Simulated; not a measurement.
O vacancy (broken-bond start) in metastable alpha Ga2O3: one set of geometries, relaxed with PBE, evaluated (PAW, plane waves to 420 eV, 500 eV under r2SCAN) with PBE, r2SCAN.

Details: 120-site cell; 2×2×2 Γ-centred k-points; start: the O site; a neighbour pushed 0.95 Å away from the vacancy; finite-size errors of tenths of an eV; flagged in the runs: a host whose relaxation on this sampling wasn't shown to rest.

| quantity | PBE | r2SCAN |
|---|---|---|
| host gap (eV) | 2.40 | 3.08 |
| ε(+2/+1) above the VBM (eV) | not bound | not settled |
| ε(+1/0) above the VBM (eV) | not bound | not settled |
| neutral formation energy against O2 molecule in a box (eV) | 4.49 | 5.31 |

PBE narrows the gap by 0.68 eV against r2SCAN, the highest level run.

"Not bound" means that the electron left in the +1 state spreads over host band states in this cell, so that neither level that involves this state is given; the neutral vacancy's electrons don't spread so. "Not settled" means that the +1 state's electron isn't clearly localised; a shallow level, bound over tens of ångströms, can't be resolved here.

The program is a quantum-chemistry and plane-wave code.
